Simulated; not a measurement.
Zinc blende CdSe held on (001) zinc blende CdS takes an in-plane strain of -4.36 % and relaxes by +5.79 % along the normal; a/√2 of the free crystal is 4.382 Å.

Computed with PBE (plane waves to 420 eV, PAW). No spin–orbit coupling. Its k-point mesh 7×7×5, Fermi–Dirac width 0.01 eV.

Task: Find the Poisson ratio that this response implies and the critical thickness by Matthews and Blakeslee for 60° dislocations in a single layer, h = b (1 − ν/4) [ln(h/b) + 1] / [4π f (1 + ν)].

Result: ε⊥/ε∥ = −2ν/(1 − ν) gives ν = 0.40 (an average over this finite strain, with about 0.1 % of mesh error in the strains). With b = a/√2 = 4.38 Å and f = 0.0436, iteration ends at h ≈ 9 Å. That is only about two Burgers vectors, where continuum dislocation theory is hardly valid, so it is a rough guide. The formula is an equilibrium bound; grown layers often stay strained beyond it.
